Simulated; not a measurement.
Terminations of the (111) surface of fcc Ir, measured from the surface 'clean 1x1'. Atoms come from or go to: Au: fcc Au, Br: ½ Br2(g), Cu: fcc Cu, Fe: bcc Fe, ferromagnetic, In: tetragonal indium, Ir: fcc Ir, Mg: hcp Mg, Mn: fcc-type Mn, layered antiferromagnet, Ru: hcp Ru, Sn: beta tin. ΔE is the energy of forming the row's surface from that one (negative: more stable at these reservoirs); the vacuum level's shift is aligned on the shared bottom. No zero-point or thermal terms. These are constructed structures in small cells; real faces may alloy, dewet or reconstruct in larger ones, and not all known structures of the face are among them. Slabs of about 11 Å, Fermi-Dirac smearing of 0.1 eV. Bottom of the slabs: a bare face, its two planes held. Relaxed from the named starts with such symmetry as they have, on meshes of like density; energies extrapolated to zero smearing; spin only where a row says so; no spin-orbit coupling, no U. Brackets mark spin-polarised runs, whose order is one that fits the cell. A dash marks a value that is undefined for that row (no clear gap, or no work function of a gapped slab) or was not read reliably on its mesh.

Method: PBE (plane waves to 420 eV, PAW).

```csv
surface,atoms added per 1x1,ΔE per 1x1 (eV),shift of the vacuum level (eV),work function (eV)
a pseudomorphic layer of Ru in the other hollow,+1 Ru,?,-0.30,5.20
clean 1x1,none,0.00,0.00,5.49
a pseudomorphic layer of Cu in the other hollow,+1 Cu,-0.14,-0.72,4.77
"(√3x√3)R30° layer of Br, one a cell, on the site that continues the host's stacking",+0.333 Br,-0.50,-1.02,4.48
"a pseudomorphic layer of Mn in the host's stacking [spin, 3.6 μB a cell]",+1 Mn,0.08,-1.13,4.37
a layer of Mg in place of the third plane,"-1 Ir, +1 Mg",?,0.09,5.55
a layer of Au in place of the second plane,"+1 Au, -1 Ir",0.79,0.36,5.86
"a pseudomorphic layer of Fe in the host's stacking [spin, 2.8 μB a cell]",+1 Fe,0.12,-0.91,4.59
"(√3x√3)R30° layer of In, one a cell, on the site that continues the host's stacking",+0.333 In,-0.32,-1.13,4.36
"(√3x√3)R30° layer of Sn, one a cell, on the site that continues the host's stacking",+0.333 Sn,?,-1.06,4.43
"a layer of Mn in place of the second plane [spin, 2.0 μB a cell]","-1 Ir, +1 Mn",-0.48,-0.35,5.13
"(√3x√3)R30°, one Ir adatom",+0.333 Ir,?,-1.42,4.07
```

Fill in the missing entries.


- a pseudomorphic layer of Ru in the other hollow, ΔE per 1x1 (eV): 0.23
- a layer of Mg in place of the third plane, ΔE per 1x1 (eV): -0.09
- (√3x√3)R30° layer of Sn, one a cell, on the site that continues the host's stacking, ΔE per 1x1 (eV): -0.51
- (√3x√3)R30°, one Ir adatom, ΔE per 1x1 (eV): 0.66
